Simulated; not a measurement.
Consider the energy of configuration A over configuration B. The value is E(A) − E(B).

Cell A: a slab of Cu (fcc, Fm-3m) cut along (100), 36 atoms, square cell of 5.13 Å (26.3 Å²), symmetry P4mm within 0.02 Å, 14.6 Å thick under 16 Å of vacuum, in-plane vectors held at the crystal's; planes from bottom to top: Cu4 × 8 | Mn2Cu2, its two faces unlike (dipole correction applied); added, foreign or displaced atoms, within the planes: two times Mn bound to 8 Cu at 2.58–2.69 Å; spin state with PBE: moments up on 1 and down on 1 atoms, net moment 0.0 μB a cell, k-point mesh 7×7×1.
```xyz
36
Lattice="5.1321 0.0000 0.0000 0.0000 5.1321 0.0000 0.0000 0.0000 30.8175" Properties=species:S:1:pos:R:3 pbc="T T T"
Cu     0.0000     0.0000     8.0596
Cu     2.5661     0.0000     8.0600
Cu     0.0000     2.5661     8.0600
Cu     2.5661     2.5661     8.0596
Cu     1.2830     1.2830     9.8192
Cu     3.8491     1.2830     9.8192
Cu     1.2830     3.8491     9.8192
Cu     3.8491     3.8491     9.8192
Cu     0.0000     0.0000    11.6412
Cu     2.5661     0.0000    11.6411
Cu     0.0000     2.5661    11.6411
Cu     2.5661     2.5661    11.6412
Cu     1.2830     1.2830    13.4557
Cu     3.8491     1.2830    13.4557
Cu     1.2830     3.8491    13.4557
Cu     3.8491     3.8491    13.4557
Cu     0.0000     0.0000    15.2664
Cu     2.5661     0.0000    15.2670
Cu     0.0000     2.5661    15.2670
Cu     2.5661     2.5661    15.2664
Cu     1.2830     1.2830    17.0763
Cu     3.8491     1.2830    17.0763
Cu     1.2830     3.8491    17.0763
Cu     3.8491     3.8491    17.0763
Cu     0.0000     0.0000    18.8836
Cu     2.5661     0.0000    18.8835
Cu     0.0000     2.5661    18.8835
Cu     2.5661     2.5661    18.8836
Cu     1.2830     1.2830    20.7040
Cu     3.8491     1.2830    20.7040
Cu     1.2830     3.8491    20.7040
Cu     3.8491     3.8491    20.7040
Mn     0.0000     0.0000    22.6880
Cu     2.5661     0.0000    22.4440
Cu     0.0000     2.5661    22.4440
Mn     2.5661     2.5661    22.6880
```
Directions of the spins with PBE, in the order of the atoms (0 for none): 0 0 0 0 0 0 0 0 0 0 0 0 0 0 0 0 0 0 0 0 0 0 0 0 0 0 0 0 0 0 0 0 - 0 0 +.

Cell B: a slab of Cu (fcc, Fm-3m) cut along (100), 36 atoms, square cell of 5.13 Å (26.3 Å²), symmetry P4mm within 0.02 Å, 14.6 Å thick under 16 Å of vacuum, in-plane vectors held at the crystal's; planes from bottom to top: Cu4 × 8 | Mn2Cu2, its two faces unlike (dipole correction applied); added, foreign or displaced atoms, within the planes: two times Mn bound to 8 Cu at 2.58–2.69 Å; spin state with PBE: parallel moments, net moment 8.5 μB a cell, k-point mesh 7×7×1.
```xyz
36
Lattice="5.1321 0.0000 0.0000 0.0000 5.1321 0.0000 0.0000 0.0000 30.8175" Properties=species:S:1:pos:R:3 pbc="T T T"
Cu     0.0000     0.0000     8.0562
Cu     2.5661     0.0000     8.0567
Cu     0.0000     2.5661     8.0567
Cu     2.5661     2.5661     8.0562
Cu     1.2830     1.2830     9.8165
Cu     3.8491     1.2830     9.8165
Cu     1.2830     3.8491     9.8165
Cu     3.8491     3.8491     9.8165
Cu     0.0000     0.0000    11.6380
Cu     2.5661     0.0000    11.6393
Cu     0.0000     2.5661    11.6393
Cu     2.5661     2.5661    11.6380
Cu     1.2830     1.2830    13.4530
Cu     3.8491     1.2830    13.4530
Cu     1.2830     3.8491    13.4530
Cu     3.8491     3.8491    13.4530
Cu     0.0000     0.0000    15.2631
Cu     2.5661     0.0000    15.2661
Cu     0.0000     2.5661    15.2661
Cu     2.5661     2.5661    15.2631
Cu     1.2830     1.2830    17.0755
Cu     3.8491     1.2830    17.0755
Cu     1.2830     3.8491    17.0755
Cu     3.8491     3.8491    17.0755
Cu     0.0000     0.0000    18.8838
Cu     2.5661     0.0000    18.8863
Cu     0.0000     2.5661    18.8863
Cu     2.5661     2.5661    18.8838
Cu     1.2830     1.2830    20.7089
Cu     3.8491     1.2830    20.7089
Cu     1.2830     3.8491    20.7089
Cu     3.8491     3.8491    20.7089
Mn     0.0000     0.0000    22.6922
Cu     2.5661     0.0000    22.4551
Cu     0.0000     2.5661    22.4551
Mn     2.5661     2.5661    22.6922
```

Computed with an electronic-structure code (plane waves, PAW), its PAW set soft_1, cutoff 420 eV, 500 eV for r2SCAN. The structures are at rest with PBE, within the held lattices; other levels are single points on them. Neutral cells; Fermi-Dirac smearing of at most 0.10 eV in the solids, energies taken to zero width. The lattices are those relaxed with PBE, so at other levels the solids can be strained, which adds to the spread. Larger cells are relaxed from a start prepared with the learned potential CHGNet, on a coarser mesh till forces fall under 0.03 eV/Å, which some starts already meet. A dispersion term (D3(BJ), or D4 for r2SCAN) was computed beside these levels and is taken off wherever the name lacks it. Space groups of crystals are read within 0.01 Å. Static lattices, no vibrational contributions. Cells are local rest points, mostly with their start's symmetry. No search over spin orders was made beyond those shown. No correction for cell size. Cell A has symmetry P4mm within 0.02 Å and got no random move, so less symmetric positions, which may lie lower, weren't tried. Cell B has symmetry P4mm within 0.02 Å and got no random move, so less symmetric positions, which may lie lower, weren't tried.

Q: Estimate the value that r2SCAN returns for this input.

A: 0.04 eV for A less B, too close to call.

The program is a first-principles code.
